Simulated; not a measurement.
## SrSnO3 (Pm-3m, No. 221, 5 atoms in the cell; start mp-546973; a measured phase of this formula has another space group)

Method: PBE (plane waves, PAW).

Numerical settings: plane-wave cutoff 520 eV, 8×8×8 k mesh, Fermi–Dirac smearing 0.01 eV, scalar-relativistic PAW data made under PBE.

Cell (relaxed at this level):

SnSrO3 has the cubic space group Pm-3m (No. 221), the cubic perovskite structure, Pearson symbol cP5. Conventional cell: a = 4.1069 Å, b = 4.1069 Å, c = 4.1069 Å, α = 90.00°, β = 90.00°, γ = 90.00°. Sr on 1b is coordinated by 12 O at 2.904 Å (cuboctahedral). Sn on 1a is coordinated by 6 O at 2.053 Å (octahedral). O on 3d is surrounded by 2 Sn at 2.053 Å and 4 Sr at 2.904 Å (octahedral). (Neighbours: up to the widest gap in distance over summed covalent radii, below 1.35, at either atom; cation-cation and far metal-metal contacts left out.)

```
Item               Value
---------------  -------
bulk modulus B0  142 GPa
```

Note: the bulk modulus is −V dP/dV from two relaxed cells at ±2 % in volume; the relaxation could not lower the start's symmetry, so the cell can be a saddle point above a distorted one.

Spin–orbit coupling is not included.

The computed numbers hold no vibrational or temperature effects.

Cost on a shared machine: about 9 core-seconds (a rough figure).

A start named mp-… is a Materials Project structure, which need not be a measured phase.
